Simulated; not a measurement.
Fe2As under a change: isotropic strain −2.99 %

The reference is Fe2As (space group P4/nmm, No. 129; a = 3.570 Å, c = 5.765 Å; ferromagnetic).

Perturbation: the cell is scaled by 0.9701 in all directions, atoms relaxed at fixed cell.

The values are results of plane-wave PAW DFT at the PBEsol level (unnamed code 420 eV), spin-orbit coupling left out, not measurements. k-mesh 13×13×8 (Γ-centred); smearing 0.05 eV (Fermi–Dirac).

```json
[
 {"quantity": "volume per atom", "base": "12.25 Å³", "changed": "11.18 Å³", "shift": "-1.07 Å³"},
 {"quantity": "shortest interatomic distance", "base": "2.354 Å", "changed": "2.225 Å", "shift": "-0.1298 Å"},
 {"quantity": "energy relative to the base (free energy F)", "base": "0 meV/atom", "changed": "+58 meV/atom", "shift": "+58 meV/atom"},
 {"quantity": "pressure (mean of the normal stresses, compression positive)", "base": "0.0 GPa", "changed": "18.6 GPa", "shift": "+18.6 GPa"},
 {"quantity": "band gap", "base": "zero", "changed": "zero", "shift": "–"},
 {"quantity": "magnetic state", "base": "ferromagnetic", "changed": "ferromagnetic", "shift": "–"},
 {"quantity": "largest site moment", "base": "2.15 μB", "changed": "1.57 μB", "shift": "-0.58 μB"},
 {"quantity": "largest internal atomic displacement", "base": "–", "changed": "0.030 Å", "shift": "–"}
]
```

The magnetic state is the one reached from the starting moments; the real material's order can differ, and small cells can't hold many antiferromagnetic ones. Whether these cells are dynamically stable was not tested.
